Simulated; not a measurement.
The parent structure is Ca in the fcc (Cu type) structure (space group Fm-3m, No. 225; a = 5.5265 Å; relaxed with 0.1 eV smearing). Axes: x, y, z lie along the cube axes.

Calculations: PBE (plane waves to 420 eV, PAW, no spin-orbit coupling).

Before the change:

The shortest interatomic distance comes out as 3.908 Å.

Perturbation: a pure shear with ε_xy = ε_yx = 0.0200, atoms relaxed at fixed cell.

**Question.** Predict the new shortest interatomic distance, energy relative to the base and stress.

**Answer.** The shortest interatomic distance drops by 0.078 Å to 3.830 Å; the energy increases by 3.3 meV/atom; the stress (xx, yy, zz, yz, xz, xy; compression positive) is (0.0, 0.0, 0.0, 0.0, 0.0, -0.6) GPa.

The cells carry an imposed strain or load. Stability against distortions was not tested.

The program is a first-principles code.
